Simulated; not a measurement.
A periodic cell of BN (wurtzite, the less common polytype) whose third vector is tilted, so that it holds one planar fault; atoms relaxed along the normal.

```yaml
crystal:
  lattice:
    - [2.55453, 0.00000, 0.00000]
    - [1.27726, 4.76878, 0.00000]
    - [0.21288, 1.32716, 15.67859]
  atoms:
    - { symbol: B, position: [0.91445, 0.00957, 0.96919] }
    - { symbol: N, position: [0.48789, 0.01909, 0.03076] }
    - { symbol: B, position: [0.34341, 0.30051, 0.07596] }
    - { symbol: N, position: [0.75688, 0.47798, 0.04959] }
    - { symbol: B, position: [0.61251, 0.75884, 0.09682] }
    - { symbol: N, position: [0.10239, 0.76949, 0.15432] }
    - { symbol: B, position: [0.95799, 0.05055, 0.20081] }
    - { symbol: N, position: [0.37148, 0.22788, 0.17497] }
    - { symbol: B, position: [0.22709, 0.50887, 0.22171] }
    - { symbol: N, position: [0.71696, 0.51956, 0.27908] }
    - { symbol: B, position: [0.57256, 0.80059, 0.32567] }
    - { symbol: N, position: [0.98606, 0.97792, 0.29983] }
    - { symbol: B, position: [0.84166, 0.25893, 0.34649] }
    - { symbol: N, position: [0.33154, 0.26962, 0.40387] }
    - { symbol: B, position: [0.18714, 0.55064, 0.45049] }
    - { symbol: N, position: [0.60063, 0.72796, 0.42467] }
    - { symbol: B, position: [0.45623, 0.00898, 0.47130] }
    - { symbol: N, position: [0.94611, 0.01967, 0.52868] }
    - { symbol: B, position: [0.80171, 0.30069, 0.57531] }
    - { symbol: N, position: [0.21520, 0.47801, 0.54949] }
    - { symbol: B, position: [0.07081, 0.75903, 0.59612] }
    - { symbol: N, position: [0.56068, 0.76972, 0.65350] }
    - { symbol: B, position: [0.41628, 0.05074, 0.70012] }
    - { symbol: N, position: [0.82978, 0.22806, 0.67431] }
    - { symbol: B, position: [0.68538, 0.50908, 0.72093] }
    - { symbol: N, position: [0.17525, 0.51977, 0.77831] }
    - { symbol: B, position: [0.03086, 0.80078, 0.82499] }
    - { symbol: N, position: [0.44435, 0.97811, 0.79912] }
    - { symbol: B, position: [0.29995, 0.25915, 0.84571] }
    - { symbol: N, position: [0.78984, 0.26978, 0.90327] }
    - { symbol: B, position: [0.64549, 0.55057, 0.95074] }
    - { symbol: N, position: [0.05892, 0.72818, 0.92387] }
```

k-points: Γ-centred 11×6×2 mesh; occupations: Fermi-Dirac, 0.050 eV; spin polarisation not allowed. Scalar-relativistic, no spin-orbit coupling.

Q: By how much is the crystal slipped, and what fault energy does the program with PBE give against the unslipped cell?

A: On the pyramidal I {10-11} plane the upper crystal moved by 1/12 of 1/3<11-20>, a shift of (0.21, 0.00) Å; the fault energy is 634 mJ/m² at the held height of the stack.
